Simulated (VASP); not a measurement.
Na2S: stress against strain

Na2S (antifluorite, Fm-3m, 23.406 Å³/atom and stress up to 0.22 GPa in the relaxed cell, cube axes along x, y and z) under an equal strain ε along x and y, with z held. PBE in VASP (plane waves, PAW), 480 eV, 8×8×8 Γ-centred mesh, Gaussian smearing 0.05 eV; ions are relaxed, or left where forces stay under 0.02 eV/Å, within the symmetry of each cell. Stress is positive for a compressed cell.

Here s stands for strain and y for stress xx.

| strain (%) | stress xx (GPa) |
|---|---|
| -1.50 | 1.36 |
| -1.00 | 0.97 |
| -0.50 | 0.58 |
| 0.00 | 0.22 |
| 0.50 | -0.13 |
| 1.00 | -0.47 |
| 1.50 | -0.79 |
| 3.00 | ? |

**Question.** Fit y against s with a straight line, and predict the withheld value at s = 3.00.

**Answer.** Means: s 0, y 0.249. About the means, the sum of products is -5.0200 and the sum of squares of s is 7.0000; the slope is their ratio. Least squares gives y = 0.249 - 0.7171·s. Residuals (row less fit): 0.035, 0.004, -0.028, -0.029, -0.020, -0.002, 0.037; standard error 0.030 (degrees of freedom: 5). The slope gives the elastic constants C11 + C12 = 72 ± 1 GPa (± standard error of the fit, which holds the terms cut off). At the withheld row, y = 0.249 - 0.7171 × 3.0 = -1.902 GPa. The calculation gives -1.68 GPa, 0.222 GPa above the prediction (7.3 % of the range of y in the table). The row lies outside the fitted rows, so this is an extrapolation. From the scatter of the fitted rows alone, a prediction at this place has a standard error of 0.047 GPa, so the miss is 4.7 times that.

A polynomial of degree 2 through the 12 other runs of the series gives -1.67 there, so most of the miss is curvature that the fit leaves out. Rows are the converged runs of the series near zero and its far end, less any whose ions stayed unrelaxed beside relaxed ones; series whose fitted rows scatter by over a few per cent of the range, as at a crossing or softening among them, aren't shown in this form. Most that stay on the fit to the last digits aren't either.
